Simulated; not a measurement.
# HgTe under a change: uniaxial strain ε_zz = +2.50 %

Base system: HgTe in the zinc blende structure (space group F-43m, No. 216; a = 6.573 Å). Axes: x, y, z lie along the cube axes.

The change: uniaxial strain ε_zz = +2.50 %, all other strain components held at zero; the atoms relax in the strained cell.

Level of theory: r2SCAN (PAW; 500 eV plane waves; scalar-relativistic without spin-orbit coupling). Γ-centred 12×12×12 mesh, Fermi–Dirac width 0.05 eV.

- Volume per atom = 36.38 Å³ (base 35.49 Å³)
- Space group = I-4m2 (No. 119) (base F-43m (No. 216))
- Shortest interatomic distance = 2.870 Å (base 2.846 Å)
- Energy relative to the base (free energy F) = +3.4 meV/atom
- Band gap = zero (base zero)
- Stress (xx, yy, zz, yz, xz, xy; compression positive) = (-0.8, -0.8, -1.2, 0.0, 0.0, 0.0) GPa (rough)

Cost of the whole job for the changed cell (relaxation, final SCF and bands): about 50 core-seconds (a rough figure).

Without a gap, meshes like the base's 12×12×12 leave anisotropic stresses uncertain by several tenths of a GPa, and small strain energies with them. With Hg and Te present, leaving out spin-orbit coupling can change the band edges. Whether these cells are dynamically stable was not tested. The final runs are not spin-polarised. The zero gap of unstrained HgTe is a property of the material: it is a semimetal with inverted bands at Γ.
